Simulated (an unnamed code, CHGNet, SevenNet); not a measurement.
# Formation enthalpy of cubic perovskite RbCdF3 at several levels of theory

No measured value is used here.

```json
[
 {"level (code)": "CHGNet 0.3.0 (CHGNet)", "value (eV/atom)": "___"},
 {"level (code)": "SevenNet-l3i5 (SevenNet)", "value (eV/atom)": "-2.494"},
 {"level (code)": "LDA (unnamed code)", "value (eV/atom)": "-2.599"},
 {"level (code)": "PBE (unnamed code)", "value (eV/atom)": "-2.436"},
 {"level (code)": "PBEsol (unnamed code)", "value (eV/atom)": "-2.427"}
]
```

Q: Complete the blanks.

A: 
- CHGNet 0.3.0 (CHGNet), value (eV/atom): -2.625

CHGNet 0.3.0, SevenNet-l3i5: a reference is a gas molecule, outside the model's training data. CHGNet 0.3.0, SevenNet-l3i5, LDA, PBE, PBEsol: the relaxation could not lower the start's symmetry, so the cell can be a saddle point above a distorted one. CHGNet 0.3.0: the energies of CHGNet 0.3.0 hold corrections fitted to measured formation enthalpies. LDA, PBE, PBEsol: a second code gives values about 0.08 eV per F atom lower, so small differences between these and the other levels mean little. Each level is taken at its own relaxed cell. The unnamed code's density-functional and Hartree–Fock values are scalar-relativistic unless marked +SOC, with PAW data made under PBE.

Machine-learned potentials (CHGNet 0.3.0, SevenNet-l3i5) are trained on DFT data, which may include these solids.

The unnamed code is a first-principles code.
